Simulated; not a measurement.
ZnS is taken in the cubic space group F-43m (No. 216), the zinc blende structure, Pearson symbol cF8. Lattice parameters: a = b = c = 5.297 Å, α = β = γ = 90.00°. S on 4d sees 4 Zn at 2.294 Å (tetrahedral). Zn on 4a is surrounded by 4 S at 2.294 Å (tetrahedral). (Neighbours: up to the widest gap in distance over summed covalent radii, below 1.35, at either atom; cation-cation and far metal-metal contacts left out.)
(The calculation used a cell of 2 atoms; values per cell refer to that cell.)

Another polymorph of this substance is known too; which is more stable was not tested here. Dynamical quadrupoles are not included, which affects long acoustic waves in this non-centrosymmetric crystal.

Question: By how much do the lattice constants and the volume change from 300 K to 650 K (quasi-harmonic lattice dynamics, LDA functional, plane-wave PAW), and how far does the bulk modulus soften?

Answer: a by 0.26 %, the volume by 0.79 %; B_T goes from 82.3 to 77.7 GPa. No phase change or melting is allowed for: the numbers belong to this structure as given.
